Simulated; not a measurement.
Start from Mg in the hcp (Mg type) structure (space group P6_3/mmc, No. 194; a = 3.1663 Å, c = 5.1882 Å).

The other end (x = 1) is Al in the hcp (Mg type) structure (space group P6_3/mmc, No. 194; a model cell, its experimental status unchecked): 16.32 Å³/atom, gap zero; this end may not be an ambient phase.

Calculations: PBEsol (PAW, no spin-orbit coupling), earlier PAW set.

For the base:

- Shortest interatomic distance: 3.166 Å

Modification: Al replaces 62.5 % of the Mg, ordered in a cell of 8 atoms (starting symmetry P1) and fully relaxed.

Starting cell:

```
CELL_PARAMETERS angstrom
      0.00000     5.14932     0.00000
     -1.48648    -2.57466     4.87135
      5.94592     0.00000     0.00000
ATOMIC_POSITIONS crystal
  Al 0.70833 0.75000 0.18750
  Mg 0.70833 0.75000 0.68750
  Al 0.20833 0.75000 0.43750
  Mg 0.20833 0.75000 0.93750
  Al 0.29167 0.25000 0.31250
  Al 0.29167 0.25000 0.81250
  Mg 0.79167 0.25000 0.56250
  Al 0.79167 0.25000 0.06250
```

Q: How does this affect the mixing energy?

A: The mixing energy comes out as +0.02 eV/atom (to 0.01 eV only: unlike meshes or grids) (against an end that may be hypothetical).

Q: Estimate the effect on the shortest interatomic distance.

A: The shortest interatomic distance drops by 0.3498 Å to 2.817 Å.

These are small ordered cells, not random alloys; other orderings at the same x differ. Whether these cells are dynamically stable was not tested. This is not the structure that Al has at room temperature and ambient pressure.
